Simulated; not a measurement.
Cell of (SrTe)10/(NaI)6 rock salt (110) superlattice on NaI, with its geometry taken from a PBE run:

```xyz
32
Lattice="4.6174 0.0000 0.0000 0.0000 6.5300 0.0000 0.0000 0.0000 38.1814" Properties=species:S:1:pos:R:3 pbc="T T T"
Sr     0.0000     0.0000     0.1099
Te     0.0000     3.2650     0.0141
Sr     2.3087     3.2650     2.4082
Te     2.3087     0.0000     2.4599
Sr     0.0000     0.0000     4.8947
Te     0.0000     3.2650     4.8662
Sr     2.3087     3.2650     7.2858
Te     2.3087     0.0000     7.3029
Sr     0.0000     0.0000     9.7280
Te     0.0000     3.2650     9.7153
Sr     2.3087     3.2650    12.1355
Te     2.3087     0.0000    12.1481
Sr     0.0000     0.0000    14.5777
Te     0.0000     3.2650    14.5605
Sr     2.3087     3.2650    16.9688
Te     2.3087     0.0000    16.9973
Sr     0.0000     0.0000    19.4553
Te     0.0000     3.2650    19.4035
Sr     2.3087     3.2650    21.7536
Te     2.3087     0.0000    21.8493
Na     0.0000     0.0000    24.0349
I      0.0000     3.2650    24.2779
Na     2.3087     3.2650    26.6629
I      2.3087     0.0000    26.5240
Na     0.0000     0.0000    28.7975
I      0.0000     3.2650    28.8996
Na     2.3087     3.2650    31.2473
I      2.3087     0.0000    31.1452
Na     0.0000     0.0000    33.3819
I      0.0000     3.2650    33.5209
Na     2.3087     3.2650    36.0099
I      2.3087     0.0000    35.7669
```

Level of theory: HSE06 (plane waves to 420 eV, PAW). Spin–orbit coupling is left out. Its k-point mesh 4×3×1, Fermi–Dirac width 0.01 eV. HSE06 ran on meshes of its own (4×3×1); its edges and gaps are taken over the mesh and over extra points off it, mostly where PBE has its edges.

Task: Give the plane-averaged electrostatic potential energy of an electron along the normal (the smooth PAW potential), about its mean over the cell.

Result: 
```
z (Å) | V (eV)
    0.000 | # -3.94
    0.447 | ### -3.41
    0.895 | #################### 0.95
    1.342 | ########################## 2.40
    1.641 | ################### 0.63
    2.088 | ### -3.38
    2.535 | # -3.89
    2.983 | ############ -1.08
    3.430 | ######################### 2.20
    3.878 | ######################### 2.26
    4.325 | ############ -1.14
    4.773 | # -3.94
    5.071 | # -3.94
    5.518 | ############## -0.71
    5.966 | ########################## 2.52
    6.413 | ###################### 1.43
    6.861 | ####### -2.49
    7.308 |  -4.14
    7.756 | ######## -2.02
    8.054 | ################## 0.53
    8.501 | ########################### 2.76
    8.949 | ################### 0.64
    9.396 | ##### -3.04
    9.844 | # -4.05
   10.291 | ########### -1.28
   10.739 | ######################### 2.27
   11.037 | ########################## 2.58
   11.484 | ############### -0.46
   11.932 | ## -3.80
   12.379 | ### -3.53
   12.827 | ################ -0.11
   13.274 | ########################### 2.68
   13.721 | ##################### 1.22
   14.169 | ####### -2.50
   14.467 | # -4.00
   14.915 | #### -3.14
   15.362 | ################### 0.73
   15.809 | ########################### 2.68
   16.257 | ################# 0.13
   16.704 | ## -3.59
   17.152 | ## -3.73
   17.450 | ######### -1.88
   17.898 | ####################### 1.73
   18.345 | ########################## 2.59
   18.792 | ############### -0.36
   19.240 | ### -3.54
   19.687 | # -3.85
   20.135 | ################ -0.19
   20.582 | ########################## 2.49
   20.880 | ####################### 1.64
   21.328 | ###### -2.69
   21.775 |  -4.21
   22.223 | ######### -1.79
   22.670 | ###################### 1.49
   23.118 | ############################# 3.21
   23.565 | ##################### 1.11
   23.863 | ############## -0.56
   24.311 | ################# 0.14
   24.758 | ####################### 1.65
   25.206 | ############################# 3.20
   25.653 | ############################ 2.93
   26.101 | ##################### 1.20
   26.548 | ############### -0.42
   26.995 | ################# 0.11
   27.294 | ######################## 1.92
   27.741 | ############################## 3.45
   28.189 | ####################### 1.66
   28.636 | ############## -0.50
   29.083 | ################# 0.08
   29.531 | ####################### 1.83
   29.978 | ############################## 3.43
   30.277 | ########################### 2.83
   30.724 | #################### 1.02
   31.172 | ############## -0.51
   31.619 | ################# 0.28
   32.066 | ########################### 2.79
   32.514 | ############################ 3.11
   32.961 | ################### 0.60
   33.260 | ############## -0.58
   33.707 | ################# 0.28
   34.154 | ######################## 1.95
   34.602 | ############################## 3.54
   35.049 | ########################## 2.39
   35.497 | #################### 1.08
   35.944 | ############## -0.60
   36.392 | ################## 0.49
   36.690 | ########################## 2.48
   37.137 | ########################### 2.87
   37.585 | ################ -0.01
   38.032 | #### -3.20
```
